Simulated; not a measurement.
Start of a relaxation of polar orthorhombic HfO2 strained to silicon (strained as in a stack):

```xyz
12
Lattice="5.4700 0.0000 0.0000 0.0000 5.1572 0.0000 0.0000 0.0000 5.0130" Properties=species:S:1:pos:R:3 pbc="T T T"
Hf     2.5567     3.8214     1.3350
Hf     0.1783     1.2428     1.3350
Hf     2.9133     1.2428     3.6780
Hf     5.2917     3.8214     3.6780
O      0.7363     4.5598     0.3389
O      1.9987     1.9812     0.3389
O      4.7337     1.9812     4.6742
O      3.4713     4.5598     4.6742
O      3.9887     2.5313     2.3200
O      4.2163     5.1099     2.3200
O      1.4813     5.1099     2.6930
O      1.2537     2.5313     2.6930
```

Method: PBE (plane waves to 420 eV, PAW). No spin–orbit coupling. Its k-point mesh 5×5×6, Fermi–Dirac width 0.01 eV.

Held fixed: cell quantities a, b, gamma; free forces relaxed under 0.02 eV/Å.

Question: What does it relax into, and how much energy is released?

Answer: The energy falls by 0.077 eV, and the end has space group Pca2_1, which the start had and the run cannot lower.

```xyz
12
Lattice="5.4700 0.0000 0.0000 0.0000 5.1572 0.0000 0.0000 0.0000 5.0202" Properties=species:S:1:pos:R:3 pbc="T T T"
Hf     2.5274     3.7741     1.3217
Hf     0.2076     1.1955     1.3217
Hf     2.9426     1.1955     3.6985
Hf     5.2624     3.7741     3.6985
O      0.7592     4.5830     0.2805
O      1.9758     2.0044     0.2805
O      4.7108     2.0044     4.7396
O      3.4942     4.5830     4.7396
O      3.8717     2.5555     2.3847
O      4.3333     5.1341     2.3847
O      1.5983     5.1341     2.6354
O      1.1367     2.5555     2.6354
```
